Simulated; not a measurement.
BeSe under load (space group Imm2), PBEsol with spin-orbit coupling, rigid bands run with an electronic-structure code. Condition of this run: uniaxial stress along [110] of -1 GPa (compression positive) (the target of the relaxation). Band gap 2.28 eV, N_c = 8.14e18 cm⁻³ and N_v = 1.28e19 cm⁻³ at 300 K, conductivity masses along z (a = (0.01, 2.57, 2.56) Å; b = (2.57, 0.01, 2.56) Å; c = (2.58, 2.58, 0.00) Å) of 0.557 mₑ (electrons) and 0.575 mₑ (holes). Take k_BT = 0.02585 eV.

### Question
What thermal injection velocity √(2k_BT/πm) limits a ballistic channel along the direction named?

### Answer
7.21e6 cm/s for electrons and 7.10e6 cm/s for holes, a ratio of √(m_h/m_e) = 1.02, for dilute carriers.

### Question
Find the intrinsic carrier density and the intrinsic Fermi level.

### Answer
n_i = √(N_c N_v) exp(−E_g/2k_BT) = 1.02e19 × exp(−44.10) = 7.2e-1 cm⁻³. The level lies (k_BT/2) ln(N_v/N_c) = 6 meV from mid-gap (positive towards the conduction band). Each 0.1 eV added to the gap lowers n_i by a factor of 6.9.

### Question
What built-in voltage has an abrupt junction with N_A = 1e16 and N_D = 1e17 cm⁻³, all dopants ionised?

### Answer
V_bi = E_g/e − (k_BT/e) ln(N_c N_v/(N_A N_D)) = 2.28 − 0.02585 × 11.55 = 1.98 V, for the computed gap.

Rigid bands with the computed gap; masses take one relaxation time for all states.
